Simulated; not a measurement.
## BP: x(As) = 0.5, 4 atoms, R3m

Consider BP in the zinc blende structure (space group F-43m, No. 216; a = 4.548 Å).

The other end (x = 1) is BAs in the zinc blende structure (space group F-43m, No. 216): 13.90 Å³/atom, gap 1.21 eV.

One thing is altered: a fraction x = 0.5 of the P sites is given to As, ordered in a cell of 4 atoms (starting symmetry R3m) and fully relaxed.

Level of theory: PBE (plane waves to 420 eV, PAW, without spin-orbit coupling), earlier PAW set. Γ-centred 12×12×12 mesh, Fermi–Dirac width 0.05 eV.

The volume per atom increases by 1.05 Å³, from 11.76 Å³ to 12.81 Å³ and the density goes up by 1.18 g/cm³ to 4.13 g/cm³. The shortest interatomic distance falls by 0.0117 Å, from 1.969 Å to 1.958 Å and the band gap decreases by 0.155 eV, from 1.25 eV to 1.09 eV. The gap character (in this cell's own zone, which can be folded) comes out as indirect, Γ → k = (0.167, -0.417, -0.417) in the run's primitive reciprocal basis and the valence-band top at Γ (three highest levels, from the VBM) changes from 0.00, 0.00, 0.00 eV to 0.00, 0.00, -0.16 eV. The mixing energy is +20 meV/atom and the deviation of the volume from the linear (Vegard-type) interpolation amounts to -0.2 %. The bowing parameter b of this ordering, from Eg = [1−x] Eg[0] + x Eg[1] − b x [1−x], amounts to 0.5 eV and the mean first-shell distances comes out as P–B 1.998 Å (end compound 1.969 Å), As–B 2.056 Å (end compound 2.082 Å).

Final structure:

```
B2AsP
1.0
    1.65422     0.95506     5.40510
   -1.65422     0.95506     5.40510
    0.00000    -1.91012     5.40510
As P B
1 1 2
Direct
  0.12551   0.12551   0.12551
  0.62436   0.62436   0.62436
  0.99651   0.99651   0.99651
  0.50362   0.50362   0.50362
```

Cost of the whole job for the changed cell (relaxation, final SCF and bands): around 90 core-seconds (rough).

These are small ordered cells, not random alloys; other orderings at the same x differ. Stability against distortions was not tested. k-point labels follow each cell's own Brillouin zone.

The program is a code for electronic structure.
